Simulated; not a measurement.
Consider a (001) superlattice of 1 unit cells of CsPbCl3 and 2 of CsPbBr3 (both in the cubic perovskite type), in-plane lattice that of CsPbCl3; the cell holds Cs3Cl3Pb3Br6 (CsPbCl3 and CsPbBr3 held in this type, which need not be the stable form; untilted, as the cell's symmetry holds it, where a distortion can lie lower).

Level of theory: PBE (plane waves to 420 eV, PAW). Scalar-relativistic, without spin–orbit coupling; it would split the Pb 6p states at the conduction edge and make the gap much smaller. Its k-point mesh 4×4×2, Fermi–Dirac width 0.01 eV.

Predict its period and gap.


```
Property                                                                                   Result
--------------------------------------------------------------------------  ---------------------
period                                                                                    17.94 Å
in-plane lattice vector                                                                   5.733 Å
strain of bulk CsPbBr3 held on this lattice, in plane and along the normal  -4.45 %, then +1.52 %
PBE gap of the superlattice over the mesh and listed points off it                        1.42 eV
```
